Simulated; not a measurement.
Planar faults of Os

In-plane lattice held at the perfect crystal's; energies per fault against the perfect crystal. Materials are held in the type named, stable or not.

Method: PBE (plane waves to 420 eV, PAW). No spin–orbit coupling.

```csv
fault,layers in the cell,energy (mJ/m²),excess height (Å)
extrinsic fault in 3C,10,-415,-0.08
E fault in 2H,11,1145,+0.12
I1 fault in 2H,12,390,+0.04
I2 fault in 2H,14,730,+0.08
intrinsic fault in 3C,8,-645,-0.09
twin boundary in 3C,12,-255,___
```

Q: Some entries are withheld; supply them.

A: 
- twin boundary in 3C, excess height (Å): -0.04
